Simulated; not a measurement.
Nb on a cation site across 6 hosts. All values below come from PBE, PAW (plane waves to 420 eV). Charged cells are image-corrected; levels hold to tenths of an eV, spin–orbit coupling is left out, only levels at least 0.1 eV inside the gap count (those within 0.2 eV of an edge may still be shallow), and each defect is the lowest state found from one start.

```tsv
host	site at the start	sites, k-points	gap (eV)	localised charge states	levels above the VBM (eV)
wurtzite AlN	the Al site	96, 2×2×2 shifted	4.03	+2, +1, 0	(+2/+1) 2.12; (+1/0) 2.81
rutile SnO2	the Sn site	72, 2×2×2 shifted	0.68	+1	none; +1 throughout
wurtzite GaN	the Ga site	96, 2×2×2 shifted	1.71	+2	none; +2 throughout
4H silicon carbide	the Si(h) site	96, 2×2×2 shifted	2.23	+1, 0	(+1/0) 1.64
metastable zinc-blende AlN	the Al site	64, 2×2×2 shifted	3.31	+2, +1, 0	(+2/+1) 2.38; (+1/0) 3.00
metastable 2H silicon carbide	the Si site	96, 2×2×2 shifted	2.31	+1, 0, −1	(+1/0) 1.53; (0/−1) 2.12
```

The lowest level as a share of the gap: wurtzite AlN: 2.12 / 4.03 = 0.53; metastable 2H silicon carbide: 1.53 / 2.31 = 0.66; metastable zinc-blende AlN: 2.38 / 3.31 = 0.72; 4H silicon carbide: 1.64 / 2.23 = 0.74. No level in rutile SnO2, wurtzite GaN.
